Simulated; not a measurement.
Consider CsPbBr$_{3}$ in the cubic perovskite structure (space group Pm-3m, No. 221; a = 6.003 Å). Axes: x, y, z lie along the cube axes.

All numbers come from PBE, without spin-orbit coupling.

Strains are applied to the cell and any free atomic positions relax; under biaxial strain the out-of-plane vector relaxes too.

One change was made to it. Results:

```tsv
quantity	base	after
shortest interatomic distance	3.001 Å	2.986 Å
energy relative to the base (free energy F)	0 meV/atom	+3.4 meV/atom
```

Q: Name the change that was made.
(A) biaxial strain −1.50 %, plane normal [111], relaxed out of plane
(B) biaxial strain −2.50 %, plane normal [111], relaxed out of plane
(C) biaxial strain −1.00 %, plane normal [111], relaxed out of plane
(D) biaxial strain −2.00 %, plane normal [111], relaxed out of plane

A: B, biaxial strain −2.50 %, plane normal [111], relaxed out of plane. For comparison, the energy relative to the base in the other runs: biaxial strain −1.50 %, plane normal [111], relaxed out of plane gives +1.2 meV/atom; biaxial strain −1.00 %, plane normal [111], relaxed out of plane gives +0.5 meV/atom; biaxial strain −2.00 %, plane normal [111], relaxed out of plane gives +2.2 meV/atom.

Stability against distortions was not tested. Many cubic perovskites are stable only at high temperature; tilts and polar distortions were not tested. This is not the structure that CsPbBr3 has at room temperature and ambient pressure.
